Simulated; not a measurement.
The parent structure is Na3Sb (space group P6_3/mmc, No. 194; a = 5.3122 Å, c = 9.4529 Å). Axes: x lies along a and z along c of the hexagonal cell.

The values are results of PBEsol (plane waves to 420 eV, PAW, no SOC), not measurements.

Modification: every lattice vector is stretched by 3.00 %; the atoms relax in the strained cell.

**Question.** Predict the stress tensor and what it implies for the stiffness.

**Answer.** Stress of the strained cell less that of the base (GPa, compression positive):
```
  -1.54    0.00    0.00
   0.00   -1.54    0.00
   0.00    0.00   -1.42
```

Then B = −ΔP/(ΔV/V₀) with ΔV/V₀ = 0.0927 gives secant stiffness values (nonlinear terms included at this strain): B (at held cell shape, above the free-shape value) ≈ 16 GPa.

As a check, the harmonic strain energy −½ V₀ Δσ:ε is 12 meV/atom; the computed energy rise is 13 meV/atom.

No phonon test of stability was made.

The program is an electronic-structure code.
